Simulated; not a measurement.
B: P = 7.5 GPa

Take B in a hypothetical structure with four atoms in the primitive cell (space group Cmce, No. 64; eight-atom conventional cell with a = 2.938 Å, b = 5.324 Å, c = 3.264 Å) as the base. It isn't boron's stable form, which is built of B₁₂ icosahedra.

The change: cell and atoms relaxed at P = 7.5 GPa.

The values are results of PBE (PAW; 420 eV plane waves; no spin-orbit coupling), not measurements. k-mesh 13×13×10 (Γ-centred); smearing 0.05 eV (Fermi–Dirac).

The volume per atom shrinks by 0.17 Å³ (6.38 Å³ → 6.21 Å³) and the density increases by 0.08 g/cm³ (2.81 g/cm³ → 2.89 g/cm³). The shortest interatomic distance decreases by 0.014 Å to 1.748 Å and the band gap stays zero.

Cost of the whole job for the changed cell (relaxation, final SCF and bands): roughly 26 core-seconds.

No symmetry-breaking start was tried, so stability is untested.
